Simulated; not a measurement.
Consider InP in the zinc blende structure (space group F-43m, No. 216; a = 5.878 Å). Axes: x, y, z lie along the cube axes.

Calculations: DFT with PBEsol, PAW potentials and a 420 eV plane-wave cutoff, no spin-orbit coupling.

Strains are applied to the cell and any free atomic positions relax; under biaxial strain the out-of-plane vector relaxes too.

One change was made to it. Results:

| quantity | base | after |
|---|---|---|
| electron mass | 0.046 mₑ (at Γ) | 0.048 mₑ (at Γ) |
| band gap | 0.57 eV | 0.58 eV |
| volume per atom | 25.39 Å³ | 25.24 Å³ |

Problem. Name the change that was made.
A. biaxial strain −2.08 %, plane normal [111], relaxed out of plane
B. biaxial strain −0.42 %, plane normal [111], relaxed out of plane
C. biaxial strain −0.83 %, plane normal [111], relaxed out of plane

Solution. B, biaxial strain −0.42 %, plane normal [111], relaxed out of plane. For comparison, the electron mass in the other runs: biaxial strain −0.83 %, plane normal [111], relaxed out of plane gives 0.050 mₑ (at Γ); biaxial strain −2.08 %, plane normal [111], relaxed out of plane gives 0.055 mₑ (at Γ).

Effective masses come from finite differences of ±0.01 Å⁻¹. Stability against distortions was not tested.
